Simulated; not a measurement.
# TlSbTe2, response to strain

The parent structure is TlSbTe₂ (space group R-3m, No. 166; a = 4.499 Å, c = 23.840 Å (hexagonal axes)). Axes: x lies along a and z along c of the hexagonal cell.

Strains are applied to the cell and any free atomic positions relax.

The values are results of PBE, PAW, 420 eV (no spin-orbit coupling), not measurements.

Candidates:
(a) strain tensor (xx, yy, zz, yz, xz, xy) = (−0.11, −2.07, +0.91, −0.16, −1.96, +1.10) %
(b) uniaxial strain ε_xx = −0.57 %
(c) uniaxial strain ε_xx = −3.28 %

Notes on the quantities. energy relative to the base: free energy F.

Q: Order them by energy relative to the base, lowest first.

A: (b) uniaxial strain ε_xx = −0.57 % (+0.2 meV/atom), (a) strain tensor (xx, yy, zz, yz, xz, xy) = (−0.11, −2.07, +0.91, −0.16, −1.96, +1.10) % (+5.1 meV/atom), (c) uniaxial strain ε_xx = −3.28 % (+7.5 meV/atom)

Whether these cells are dynamically stable was not tested.
